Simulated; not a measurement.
The starting structures come from a database of crystals and need not be the phases stable at ambient conditions.

 Where the default PAW files enter, the runs use the earlier of the program's two default sets.

```
CELL_PARAMETERS angstrom
      3.90929     0.00000     0.00000
      0.00000     5.52212     0.00000
      0.00000     0.00000     3.90929
ATOMIC_POSITIONS crystal
  Zn 0.00000 0.23694 0.50000
  Zn 0.50000 0.76306 0.00000
  Se 0.00000 0.50000 0.00000
  S  0.50000 0.00000 0.50000
```

Space group of this cell: P-4m2. The cell is taken as given.

The numbers are results of r2SCAN (plane waves, PAW), not measurements.

The current runs along the normal of the first two printed vectors; no spin-orbit coupling. Scaled by the factor s: all lengths (ions clamped). Meshes 8×6×8 and 8×6 across the current in all rows.

| s | mean pressure (GPa) | slowest mid-gap decay constant κ (1/Å) |
|---|---|---|
| 0.98 | 5.0 | 0.154 |
| 1.00 | 0.1 | 0.143 |
| 1.02 | -3.7 | ? |

**Question.** Estimate the slowest mid-gap decay constant κ at s = 1.02 by a straight line in ln s through the two given rows, and say what the run there gives.

**Answer.** κ falls from 0.154 to 0.143 1/Å as the lengths grow, and the line carries this fall on by nearly the same step. The run gives 0.131 1/Å, which agrees with the line to about 0.001 1/Å, the rounding of the given values.
